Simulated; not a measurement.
Unnamed-code run on Ir₃Os (Pm-3m, 4 atoms in the cell): self-consistent single point.

Computed with LDA (PW92), PAW files made with PBE (plane waves; the unnamed code).

```yaml
crystal:
  lattice:
    - [3.84807, 0.00000, 0.00000]
    - [0.00000, 3.84807, 0.00000]
    - [0.00000, 0.00000, 3.84807]
  atoms:
    - { symbol: Os, position: [0.00000, 0.00000, 0.00000] }
    - { symbol: Ir, position: [0.00000, 0.50000, 0.50000] }
    - { symbol: Ir, position: [0.50000, 0.00000, 0.50000] }
    - { symbol: Ir, position: [0.50000, 0.50000, 0.00000] }
```

Reference input (self-consistent single point, DFT, PBEsol, plane waves, PAW files made with PBE): kpoints.mp_grid.grid = 11 11 11; hamiltonian.xc = pbesol; hamiltonian.pseudopotentials = {kind: paw} (the program's default PAW files); scf.occupations.method = fermi_dirac; scf.occupations.width = 0.1 eV. This run's input differs from it in these lines:

Unnamed-code input:
```diff
@@ -14,3 +14,3 @@
 hamiltonian:
-  xc: pbesol
+  xc: lda
   pseudopotentials: { paw: { folder: ./paw }, kind: paw }
```

Output (repeated stretches shortened):

```
SCF iter   1: F=—  HF=-46113.545914 eV  |F-HF|=—  |Δ(HF+E_count)|=         —  Δρ=5.30e-2  dr2=1.24e0  ethr=3.10e-3  ⟨swp⟩=5.4  Hψ=7660  notcnv=0
all-band conjugate gradients solve this SCF's bands
preconditioner: auto → Kerker (q_TF=auto, 2.803 Å⁻¹)
SCF iter   2: F=—  HF=-46113.200732 eV  |F-HF|=—  |Δ(HF+E_count)|=   3.45e-1  Δρ=2.83e-2  dr2=3.41e-1  ethr=1.85e-3  ⟨swp⟩=2.0  Hψ=3064  notcnv=0
SCF iter   3: F=—  HF=-46113.078493 eV  |F-HF|=—  |Δ(HF+E_count)|=   1.22e-1  Δρ=3.14e-3  dr2=2.24e-3  ethr=5.09e-4  ⟨swp⟩=2.0  Hψ=3649  notcnv=0
SCF iter   4: F=—  HF=-46113.078571 eV  |F-HF|=—  |Δ(HF+E_count)|=   7.76e-5  Δρ=4.34e-4  dr2=1.13e-4  ethr=3.35e-6  ⟨swp⟩=2.6  Hψ=4233  notcnv=0
SCF iter   5: F=—  HF=-46113.078544 eV  |F-HF|=—  |Δ(HF+E_count)|=   2.66e-5  Δρ=9.12e-5  dr2=3.88e-6  ethr=1.68e-7  ⟨swp⟩=2.3  Hψ=3620  notcnv=0
SCF iter   6: F=—  HF=-46113.078541 eV  |F-HF|=—  |Δ(HF+E_count)|=   2.83e-6  Δρ=1.62e-5  dr2=2.42e-7  ethr=5.78e-9  ⟨swp⟩=2.3  Hψ=3336  notcnv=0
SCF iter   7: F=-46113.078541 eV  HF=-46113.078541 eV  |F-HF|=2.64e-9  |Δ(HF+E_count)|=   7.10e-8  Δρ=3.09e-6  dr2=5.42e-9  ethr=1.49e-10  ⟨swp⟩=4.5  Hψ=7614  notcnv=0
SCF 1 converged in 7 iterations: F = -46113.078541 eV  dr2 = 5.42e-9
Free energy (F): -46113.078541 eV
Internal energy: -46112.962031 eV  (E = F + TS)
E sigma→0 (E₀):  -46113.020286 eV
Entropy (-TS):   -0.116510 eV (-29.128 meV/atom)
Fermi energy:    25.224091 eV
--- Forces (eV/Å), atoms counted from 1 ---
  atom   1  Os     0.00000000     0.00000000    -0.00000000
   [... zero for the other atoms too ...]
--- Stress (GPa, compression-positive) ---
      -12.118159       0.000000      -0.000000
       -0.000000     -12.118159       0.000000
        0.000000       0.000000     -12.118159
  P = ⅓ Tr σ = -12.1182 GPa (-121.182 kbar)
  The stress holds the Pulay correction. Without it, at fixed plane waves, as pw.x and ABINIT print it: P = -12.1797 GPa
```

The run converged in 7 iterations. Against the reference run the pressure goes from -6.40 to -12.12 GPa.

The starting cell comes from a database of computed structures (which also holds hypothetical and non-ambient phases and stackings), without a prior relaxation at this level. Spin polarisation is off. With a pressure of about -12 GPa the cell is away from its equilibrium volume at this level. The unnamed code's pressure includes its estimate of the finite-basis (Pulay) stress.
